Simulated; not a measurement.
The starting structures come from a database of crystals and need not be the phases stable at ambient conditions.

**Evanescent states of BaO (P6_3mc, wurtzite, not sure to be the ambient phase, 4 atoms a cell, 27.2 Å³ an atom, -4 GPa at this level) along the normal of (100)**

Calculation: PBEsol (plane waves, PAW).

No gap correction and no spin-orbit coupling; mid-gap values are interpolated between computed energies.

Energies count from the valence-band top; κ is the least over a 8×6 mesh across the current.

| E (eV) | κ (1/Å) | where |
|---|---|---|
| 0.06 | 0.165 | off Γ |
| 0.17 | 0.288 | off Γ |
| 0.28 | 0.350 | off Γ |
| 0.39 | 0.352 | Γ |
| 0.49 | … | Γ |
| 0.60 | … | Γ |
| 0.71 | … | Γ |
| 0.82 | … | Γ |
| 0.94 | … | Γ |
| 1.04 | … | Γ |
| 1.16 | … | Γ |
| 1.26 | … | Γ |
| 1.38 | … | Γ |
| 1.49 | … | Γ |
| 1.59 | 0.203 | Γ |
| 1.71 | 0.177 | Γ |
| 1.81 | 0.143 | Γ |
| 1.93 | 0.097 | Γ |

Q: Complete the blanks.

A: 
- 0.49, κ (1/Å): 0.345
- 0.60, κ (1/Å): 0.336
- 0.71, κ (1/Å): 0.327
- 0.82, κ (1/Å): 0.317
- 0.94, κ (1/Å): 0.305
- 1.04, κ (1/Å): 0.293
- 1.16, κ (1/Å): 0.279
- 1.26, κ (1/Å): 0.263
- 1.38, κ (1/Å): 0.246
- 1.49, κ (1/Å): 0.226
